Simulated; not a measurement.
A 64-atom cell of Ce on the Si site in silicon, charge −1, off equilibrium (a step of a relaxation). Computed with PBE, PAW (plane waves to 420 eV). 2×2×2 shifted k-points, spin-polarised from a moment of 1 μB. The relaxation began from the geometry relaxed at the charge before, with small random moves.

```
64
Lattice="10.940 0.000 0.000 0.000 10.940 0.000 0.000 0.000 10.940" Properties=species:S:1:pos:R:3 pbc="T T T"
Ce    -0.325     0.678    -0.857
Si     0.074     2.697     2.785
Si     1.322     1.257     1.407
Si     1.377     4.085     4.159
Si     2.748    -0.025     2.751
Si     2.715     2.660     0.084
Si     4.124     1.323     4.117
Si     4.102     4.085     1.379
Si     0.008    -0.015     5.493
Si     0.070     2.880     8.068
Si     1.405     1.306     6.886
Si     1.399     4.084     9.632
Si     2.721    -0.115     8.300
Si     2.757     2.693     5.501
Si     4.082     1.331     9.609
Si     4.110     4.069     6.870
Si     0.010     5.460     0.035
Si    -0.011     8.257     2.681
Si     1.396     6.816     1.408
Si     1.376     9.550     4.114
Si     2.745     5.430     2.777
Si     2.819     8.124     0.039
Si     4.112     6.810     4.132
Si     4.138     9.527     1.421
Si     0.026     5.509     5.461
Si     0.096     8.187     8.292
Si     1.383     6.820     6.870
Si     1.408     9.485     9.760
Si     2.755     5.447     8.235
Si     2.735     8.178     5.491
Si     4.157     6.783     9.598
Si     4.093     9.553     6.848
Si     5.473    -0.022     0.036
Si     5.474     2.710     2.738
Si     6.867     1.329     1.402
Si     6.838     4.083     4.108
Si     8.243    -0.066     2.736
Si     8.271     2.679     0.050
Si     9.582     1.345     4.103
Si     9.627     4.066     1.427
Si     5.484    -0.027     5.499
Si     5.460     2.708     8.254
Si     6.850     1.371     6.884
Si     6.887     4.037     9.599
Si     8.205    -0.054     8.222
Si     8.198     2.700     5.464
Si     8.686     2.317     8.610
Si     9.507     4.164     6.782
Si     5.505     5.424     0.032
Si     5.511     8.166     2.788
Si     6.851     6.806     1.393
Si     6.866     9.557     4.142
Si     8.228     5.455     2.759
Si     8.232     8.203     0.077
Si     9.611     6.868     4.078
Si     9.665     9.680     1.256
Si     5.478     5.445     5.499
Si     5.469     8.202     8.227
Si     6.839     6.833     6.862
Si     6.849     9.535     9.624
Si     8.199     5.480     8.247
Si     8.236     8.184     5.501
Si     9.583     6.843     9.606
Si     9.633     9.525     6.890
```

Task: Which atoms (counted from 1) feel the largest forces, and how much energy is released by the end of this relaxation?

Result: 
```json
[
 {"atom": "Si47", "Fx": "0.34", "Fy": "-0.40", "Fz": "0.42", "size (eV/Å)": "0.67"},
 {"atom": "Si28", "Fx": "0.25", "Fy": "-0.34", "Fz": "0.01", "size (eV/Å)": "0.42"},
 {"atom": "Si43", "Fx": "-0.21", "Fy": "-0.27", "Fz": "-0.23", "size (eV/Å)": "0.41"},
 {"atom": "Si48", "Fx": "0.32", "Fy": "0.18", "Fz": "-0.17", "size (eV/Å)": "0.41"},
 {"atom": "Ce1", "Fx": "-0.16", "Fy": "0.25", "Fz": "-0.21", "size (eV/Å)": "0.37"},
 {"atom": "Si44", "Fx": "-0.19", "Fy": "0.23", "Fz": "0.19", "size (eV/Å)": "0.35"}
]
```
Relaxation lowers the energy by 0.12 eV.
